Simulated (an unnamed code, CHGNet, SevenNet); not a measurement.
TaSi2 (P6₄22, No. 181): properties by level of theory

| level (code) | lattice constant a (Å) | c axis length (Å) |
|---|---|---|
| CHGNet 0.3.0 | 4.810 | [?] |
| CHGNet-r²SCAN | [?] | 6.580 |
| SevenNet-l3i5 | 4.810 | 6.596 |
| PBE (unnamed code) | [?] | 6.597 |
| PBEsol (unnamed code) | 4.763 | 6.554 |
| r²SCAN (unnamed code) | [?] | 6.558 |

### Question
Complete the blanks.

### Answer

- CHGNet 0.3.0, c axis length (Å): 6.589
- CHGNet-r²SCAN, lattice constant a (Å): 4.752
- PBE (unnamed code), lattice constant a (Å): 4.807
- r²SCAN (unnamed code), lattice constant a (Å): 4.781

The unnamed code's density-functional and Hartree–Fock values are scalar-relativistic unless marked +SOC, with PAW data made under PBE.

Static lattice: no zero-point or thermal effects.
